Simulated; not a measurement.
Structure of amorphous Ti$_{24}$O$_{48}$ (periodic cell):

```xyz
72
Lattice="9.8430 -0.0885 0.0412 -0.0885 9.4897 0.2915 0.0412 0.2915 10.1877" Properties=species:S:1:pos:R:3 pbc="T T T"
Ti     6.0100     8.2412     9.3194
Ti     2.9656     7.7613     4.2088
Ti     0.5615     9.4259     9.2533
Ti     0.9642     4.1656     9.8045
Ti     3.2328     1.8479     9.1206
Ti     5.9515     0.8386     0.6321
Ti     3.1072     4.9085     7.0617
Ti     2.2490     5.4966     2.2593
Ti     5.0689     2.4161     6.7992
Ti     9.3123     1.2659     1.6562
Ti     4.7536     0.6743     3.8621
Ti     7.7882     1.6594     7.7010
Ti     6.5794     3.1849     2.4415
Ti     1.0100     2.8551     6.8414
Ti     6.7450     8.6524     5.8377
Ti     8.8857     6.1129     0.2379
Ti     0.2368     9.5271     5.1652
Ti     3.4872     8.0582     1.0499
Ti     3.5461     8.4539     7.4897
Ti     3.9082     4.0899     4.2968
Ti     6.5592     5.3962     5.4464
Ti     4.3426     4.3216     0.3847
Ti     9.0401     4.9499     3.3220
Ti     6.8862     4.8958     8.8196
O      2.7881     3.6983    10.0913
O      8.3583     3.2904     2.9100
O      7.5044     1.5961     1.2354
O      9.0993     0.3830     8.0155
O      4.2522     0.9342     7.7186
O      3.9110     8.8963     5.5010
O      6.6683     1.2097     6.3726
O      4.9798     5.1676     8.9739
O      4.1361     7.9834     9.3222
O      5.8794     4.2494     3.8363
O      9.7675     0.6538     3.3383
O      1.1843     1.4261     5.7152
O      7.1191     5.5744     7.2416
O      4.3804     2.1869     5.0126
O      1.9079     8.9024     7.9195
O      6.1683     4.1032     0.9422
O      6.4266     0.1087     4.0173
O      2.3762     4.0295     5.6013
O      5.3670     8.5410     1.1011
O      1.3731     2.0080     8.5374
O      2.6124     9.7421    10.4508
O      2.1484     7.3714     2.2867
O      0.0848     7.6728     9.4992
O      5.8897     8.2573     7.5050
O      0.9775     4.9685     3.4440
O      7.1572     6.8181     9.7319
O      6.5513     3.0817     8.1140
O      8.7590     4.7474     9.5499
O      1.3319     8.0965     4.8408
O      5.3085     1.7880     2.4214
O      1.4402     4.5749     7.9264
O      3.3796     3.8786     2.5742
O      3.7163     9.0263     2.9785
O      9.7634    -0.0056     0.5301
O      1.0372     5.3283     0.7042
O      9.0806     2.8664     6.9884
O      6.7772     0.5314     9.1728
O      3.7875     5.9692     1.0225
O      4.9215     4.4377     6.1214
O      3.4718     5.9693     4.0339
O      3.2833     6.7011     6.9354
O      8.5200     8.6842     5.8699
O      8.2963     5.2599     4.9109
O      8.5688     6.1695     2.0390
O      0.3871     2.7015     0.8848
O      6.1724     7.0577     5.0397
O      3.6566     3.1847     7.7764
O      4.7714     2.2651    10.1225
```

All values below come from PBE, scalar-relativistic without spin-orbit coupling (plane waves to 420 eV, PAW).

Preparation: random packing, a CHGNet melt and quench, and a DFT relaxation. O atoms were pushed apart under 1.9 Å during the dynamics, to hinder bonds among them. The hot cell started wider than the set density and was brought back towards it in steps. It is the lowest in DFT energy of 2 quenches. It is a model cell: composition and starting density were chosen by hand, and all elements were melted together. No dispersion term was used. A short ab initio anneal came between quench and relaxation. Its density started from a set value of 3.35 and ended at 3.35 g/cm³. The quench (nominally 240 K/ps over its main leg) was far faster than any real one, so the model tends to hold more defects than a real film. Values belong to this one cell and scatter from quench to quench. The volume was held where the preparation left it and the shape relaxed, at a PBE pressure of 1.6 GPa. Stress components on the final sampling reach 1.7 GPa.

Cut-offs for bonds: Ti-Ti 3.12 Å, Ti-O 2.60 Å, O-O 1.58 Å. Two cations that share two anions don't count as bonded, nor two that share one unless they lie closer than Ti-Ti 3.04 Å.

Question: Give the coordination numbers, mean bond lengths and angles.

Answer: 
- Mean coordination of Ti by anions: 5.33 (2 with 4, 12 with 5, 10 with 6)
- Mean coordination of O: 2.67 (18 with 2, 28 with 3, 2 with 4)
- Mean Ti-O bond: 1.962 Å (spread 0.171 Å, 128 counted)
- Bond angle at Ti: mean 105.2°, spread 27.6°
- Bond angle at O: mean 119.7°, spread 20.6°

Question: List the pairs of like atoms that count as bonded by the rules above.

Answer: There are none by these rules.
